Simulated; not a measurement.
Start of a relaxation of a HfO2 chain of edge-sharing tetrahedra:

```
CELL_PARAMETERS angstrom
     14.00000     0.00000     0.00000
      0.00000    14.00000     0.00000
      0.00000     0.00000     5.22600
ATOMIC_POSITIONS crystal
  Hf 0.50000 0.50000 0.00000
  Hf 0.50000 0.50000 0.50000
  O  0.60340 0.50000 0.25000
  O  0.39660 0.50000 0.25000
  O  0.50000 0.60340 0.75000
  O  0.50000 0.39660 0.75000
```

All values below come from PBE+D3(BJ) (plane waves to 420 eV, PAW). Mesh 1×1×58. No spin polarisation, so a magnetic state wasn't tested. It repeats along c; a and b span vacuum. A hypothetical model. Values not marked SOC lack spin–orbit coupling. Fermi–Dirac width 0.02 eV. Atoms and the period relax within the start's symmetry (P4_2/mmc); distortions that break it weren't tested.

Problem. What does it relax into, and how much energy is released?

Solution. The free energy falls by 1.967 eV a period.

```
CELL_PARAMETERS angstrom
     14.00000     0.00000     0.00000
      0.00000    14.00000     0.00000
      0.00000     0.00000     5.92595
ATOMIC_POSITIONS crystal
  Hf 0.50000 0.50000 0.00000
  Hf 0.50000 0.50000 0.50000
  O  0.59438 0.50000 0.25000
  O  0.40562 0.50000 0.25000
  O  0.50000 0.59438 0.75000
  O  0.50000 0.40562 0.75000
```
